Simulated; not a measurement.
Unnamed-code run on Br (Cmce, 4 atoms in the cell): self-consistent single point.

Method: PBE with spin-orbit coupling, PAW files (plane waves; the unnamed code).

```
CELL_PARAMETERS angstrom
      2.25590    -3.35868     0.00000
      2.25590     3.35868     0.00000
      0.00000     0.00000     8.78191
ATOMIC_POSITIONS crystal
  Br 0.86100 0.86100 0.88900
  Br 0.63900 0.63900 0.38900
  Br 0.36100 0.36100 0.61100
  Br 0.13900 0.13900 0.11100
```

Reference input (self-consistent single point, DFT, PBE, plane waves, PAW files): kpoints.mp_grid.grid = 5 5 2; hamiltonian.xc = pbe; hamiltonian.pseudopotentials = {kind: paw} (the program's default PAW files); scf.occupations.method = fermi_dirac; scf.occupations.width = 0.02 eV. This run's input differs from it in these lines:

Unnamed-code input:
```diff
@@ -14,3 +14,6 @@
   xc: pbe
-  pseudopotentials: { paw: { folder: ./paw }, kind: paw }
+  pseudopotentials: { paw: { folder: ./paw }, kind: paw_fr }
+magnetization:
+  noncollinear: true
+  spin_orbit: true
 scf:
```

The program printed (abridged):

```
SCF iter   1: F=—  HF=-11134.479399 eV  |F-HF|=—  |Δ(HF+E_count)|=         —  Δρ=3.60e-2  dr2=1.15e0  dr2_m=0.00e0 (ungated)  ethr=3.10e-3  |M|=0.00e0 ∫|m|=0.00e0 μB  |m|>n=0.0e0 m-floor=0.0e0 τ_xc=0.0e0  β_m=0.30  ⟨swp⟩=11.7  Hψ=1940  notcnv=0
all-band conjugate gradients solve this SCF's bands
preconditioner: auto → Resta (q_TF=auto, 2.104 Å⁻¹)
   [... lines left out ...]
SCF iter   6: F=—  HF=-11134.072788 eV  |F-HF|=—  |Δ(HF+E_count)|=   7.77e-5  Δρ=1.49e-5  dr2=3.03e-7  dr2_m=0.00e0 (ungated)  ethr=2.79e-8  |M|=0.00e0 ∫|m|=0.00e0 μB  |m|>n=0.0e0 m-floor=0.0e0 τ_xc=0.0e0  β_m=0.97  ⟨swp⟩=2.0  Hψ=468  notcnv=0  defer=72
SCF iter   7: F=-11134.072788 eV  HF=-11134.072788 eV  |F-HF|=2.07e-8  |Δ(HF+E_count)|=   4.71e-7  Δρ=2.53e-6  dr2=8.30e-9  dr2_m=0.00e0 (ungated)  ethr=3.57e-10  |M|=0.00e0 ∫|m|=0.00e0 μB  |m|>n=0.0e0 m-floor=0.0e0 τ_xc=0.0e0  ⟨swp⟩=11.7  Hψ=1624  notcnv=0
SCF 1 converged in 7 iterations: F = -11134.072788 eV  dr2 = 8.30e-9
Magnetization: |M| = 0.0000 μB,  M = (+0.0000, +0.0000, +0.0000) μB
Absolute magnetization: 0.0000 μB (∫|m|)
  site 0: m = (+0.0000, +0.0000, +0.0000) μB, |m| = 0.0000 μB  (R = 0.96 Å)
  site 1: m = (+0.0000, +0.0000, +0.0000) μB, |m| = 0.0000 μB  (R = 0.96 Å)
  site 2: m = (+0.0000, +0.0000, +0.0000) μB, |m| = 0.0000 μB  (R = 0.96 Å)
  site 3: m = (+0.0000, +0.0000, +0.0000) μB, |m| = 0.0000 μB  (R = 0.96 Å)
Free energy (F): -11134.072788 eV
Internal energy: -11134.072788 eV  (E = F + TS)
E sigma→0 (E₀):  -11134.072788 eV
Fermi energy:    2.630706 eV
--- Forces (eV/Å), atoms counted from 1 ---
  atom   1  Br    -0.22070373    -0.00000000    -0.51955397
  atom   2  Br     0.22070373    -0.00000000    -0.51955397
  atom   3  Br    -0.22070373     0.00000000     0.51955397
  atom   4  Br     0.22070373     0.00000000     0.51955397
--- Stress (GPa, compression-positive) ---
        0.890577       0.000000      -0.000000
        0.000000       1.410785       0.000000
       -0.000000       0.000000       1.700217
  P = ⅓ Tr σ = 1.3339 GPa (13.339 kbar)
  The stress holds the Pulay correction. Without it, at fixed plane waves, as pw.x and ABINIT print it: P = 1.3285 GPa
```

The run converged in 7 iterations. Against the reference run the pressure hardly changes (1.24 to 1.33 GPa), the largest force goes from 0.521 to 0.564 eV/Å and the gap on the mesh goes from 1.727 to 1.651 eV.

The starting cell has typed, rounded lattice constants, without a prior relaxation at this level. Its lattice was rescaled by a random factor within 2.5 % of one. The unnamed code's pressure includes its estimate of the finite-basis (Pulay) stress.
